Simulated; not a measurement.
A structure of rock-salt MgO (1 1 1) on wurtzite AlN (0 0 1) (film strained to the substrate, faces as cut) off equilibrium:

```xyz
21
Lattice="3.1303 0.0000 -0.0202 1.5651 2.7109 -0.0216 -1.3632 -1.2540 27.9360" Properties=species:S:1:pos:R:3 pbc="T T T"
Al     1.2468     0.7674     1.1069
Al     2.9781     1.7083     3.6571
N      1.4062     0.8022     3.0838
N      2.9988     1.7125     5.5487
Al     1.4375     0.8119     6.2102
Al     3.0132     1.7281     8.7206
N      1.4455     0.8217     8.0785
N      3.0148     1.7353    10.5826
Al     1.4531     0.8344    11.2660
Al     3.0153     1.7415    13.7869
N      1.4462     0.8350    13.1219
N      2.9657     1.7159    15.6519
Mg     2.9450    -0.1008    16.7329
Mg     0.7702     0.4727    19.3178
Mg     2.3335     1.3812    21.7307
Mg     2.3594    -0.4172    24.1251
Mg     0.8772     0.5023    26.5993
O      2.2903     1.3476    18.3171
O      2.3247    -0.4316    20.7403
O      0.7836     0.4819    23.1365
O      2.3806     1.3930    25.4866
```

The numbers are results of PBE (plane waves to 420 eV, PAW), not measurements. No spin–orbit coupling; the runs are not spin-polarised. Its k-point mesh 8×8×1, Fermi–Dirac width 0.05 eV.

Problem. What forces act on the atoms (eV/Å, in the order given), and what is the pressure?

Solution. 
```tsv
atom	Fx	Fy	Fz
Al1	0.066	-0.024	0.635
Al2	-0.059	0.000	0.634
N3	-0.179	-0.045	-1.300
N4	-0.032	0.007	-0.161
Al5	-0.010	0.001	-0.123
Al6	-0.001	-0.004	-0.290
N7	-0.014	-0.002	0.217
N8	0.003	-0.001	0.463
Al9	-0.022	-0.015	-0.566
Al10	-0.052	-0.032	-0.338
N11	0.002	-0.002	0.547
N12	0.272	0.153	-0.683
Mg13	-0.051	-0.033	0.730
Mg14	-0.001	-0.002	0.241
Mg15	0.000	-0.007	-0.241
Mg16	0.005	-0.002	-0.095
Mg17	-0.040	0.047	-0.417
O18	-0.123	-0.059	-0.244
O19	0.010	-0.003	-0.035
O20	0.026	0.000	0.111
O21	0.201	0.021	0.914
```

Pressure: -2.28 GPa.
